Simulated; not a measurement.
**A computed series for Mg2Si: response to strain**

Consider Mg2Si (space group Fm-3m, No. 225; a = 6.3397 Å). Axes: x, y, z lie along the cube axes.

Strains are applied to the cell and any free atomic positions relax; under stress the whole cell relaxes.

Computed with Kohn–Sham DFT with the r2SCAN functional, run with PAW and 500 eV plane waves, without spin-orbit coupling, earlier PAW set.

Candidates:
(a) isotropic strain +3.99 %
(b) uniaxial stress, 5 GPa tension along x
(c) uniaxial strain ε_zz = +1.50 %

Notes on the quantities. energy relative to the base: free energy F.

### Question
Order them by energy relative to the base, lowest first.

### Answer
(c) uniaxial strain ε_zz = +1.50 % (+1.9 meV/atom), (b) uniaxial stress, 5 GPa tension along x (+15 meV/atom), (a) isotropic strain +3.99 % (+49 meV/atom)

Stability under load was not tested beyond the relaxation.
